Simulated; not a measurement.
# Relaxation of the atoms of a (001) slab of TiC (cut from a parent of space group no. 225; 8 atoms in the cell) at several settings

```yaml
crystal:
  lattice:
    - [3.06279, 0.00000, 0.00000]
    - [-3.06279, 3.06279, 0.00000]
    - [0.00000, 0.00000, 20.49720]
  atoms:
    - { symbol: C, position: [0.99139, 0.49598, 0.44755] }
    - { symbol: C, position: [0.01851, 0.00330, 0.34031] }
    - { symbol: C, position: [0.02095, 0.51426, 0.65674] }
    - { symbol: C, position: [0.99521, 0.00083, 0.55308] }
    - { symbol: Ti, position: [0.04525, 0.00638, 0.44710] }
    - { symbol: Ti, position: [0.00186, 0.50735, 0.34106] }
    - { symbol: Ti, position: [0.94500, 0.97182, 0.65908] }
    - { symbol: Ti, position: [0.98184, 0.50007, 0.55508] }
```

Base: PBE, harder PAW files (source: dft). Its settings: basis.ecutwfc = 60.3 Ry; kpoints.mp_grid.grid = 8 6 1; hamiltonian.xc = pbe; hamiltonian.pseudopotentials = {kind: paw, source: dft}; scf.occupations.method = methfessel_paxton; scf.occupations.width = 0.0147 Ry; efield.axis = 3; efield.dipole_correction = true.

Each line gives the change from the base single point and the result:

- atoms moved at random; relax: default → atoms; relax.f_tol: default → 0.1 eV/Å: largest force (vector length) 0.020 eV/Å; relaxation steps 4; free energy against the base single point -58.2 meV/atom.
- atoms moved at random; relax: default → atoms; relax.f_tol: default → 0.005 eV/Å: largest force (vector length) 0.002 eV/Å; relaxation steps 6; free energy against the base single point -58.2 meV/atom.
- atoms moved at random; relax: default → atoms; relax.f_tol: default → 0.03 eV/Å: largest force (vector length) 0.002 eV/Å; relaxation steps 5; free energy against the base single point -58.2 meV/atom.

The starting cell comes from a database of computed structures (which also holds hypothetical and non-ambient phases and stackings), without a prior relaxation at this level. The slab is cut from that crystal. In the base run its atoms are displaced at random and not relaxed. The other runs start from another random displacement and relax all atoms in the fixed cell, so the energy gained includes the undoing of the base's displacements and isn't the surface relaxation alone. Spin polarisation is off. In the base run, forces exceed 1 eV/Å.

Keys are those of the program.
